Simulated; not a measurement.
Polymorphs of ZnS, PBE with spin-orbit coupling, rigid bands run with an electronic-structure code; geometry: cell and atoms relaxed with PBEsol.
- F-43m, primitive cell of 2: a = 3.7876 Å, b = 3.7876 Å, c = 3.7876 Å, α = 60.00°, β = 60.00°, γ = 60.00°
- P6_3mc, primitive cell of 4: a = b = 3.7821 Å, c = 6.2078 Å, α = β = 90.00°, γ = 120.00°

| Space group | volume per atom (Å³) | band gap | electron conductivity mass | hole conductivity mass | Seebeck coefficient, n-type 1e19 cm⁻³ |
|---|---|---|---|---|---|
| F-43m | 19.2 | 2.21 eV | ? | ? | -109 μV/K |
| P6_3mc | 19.2 | 2.27 eV | 0.192 mₑ | 1.17 mₑ | -110 μV/K |

Problem. What belongs in the gaps?

Solution. 
- F-43m, electron conductivity mass: 0.189 mₑ
- F-43m, hole conductivity mass: 0.86 mₑ

Masses are for dilute carriers at 300 K, harmonic means over directions unless an axis is named. Seebeck coefficients are for the stated density at 300 K, with one relaxation time for all states and whether or not that doping can be reached.

ZnS (P6_3mc) is not the form stable at room temperature and pressure; it is a metastable, high-pressure, high- or low-temperature or hypothetical form.
